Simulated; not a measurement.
The reference is Ir in the fcc (Cu type) structure (space group Fm-3m, No. 225; relaxed with 0.1 eV smearing).

```yaml
crystal:
  lattice:
    - [0.00000, 1.93579, 1.93579]
    - [1.93579, 0.00000, 1.93579]
    - [1.93579, 1.93579, 0.00000]
  atoms:
    - { symbol: Ir, position: [0.00000, 0.00000, 0.00000] }
```

Cartesian axes are those of the cell as printed.

Level of theory: PBE/PAW, spin-orbit coupling left out.

Base values:

| Quantity | Value |
|---|---|
| Volume per atom | 14.51 Å³ |

It is then changed as follows: biaxial strain −2.08 %, plane normal [111], relaxed out of plane (Cartesian); in-plane vectors clamped, the third vector and the atoms free.

How does this affect the volume per atom?

The volume per atom decreases by 0.45 Å³ (14.51 Å³ → 14.06 Å³).

Whether these cells are dynamically stable was not tested. The final runs are not spin-polarised.
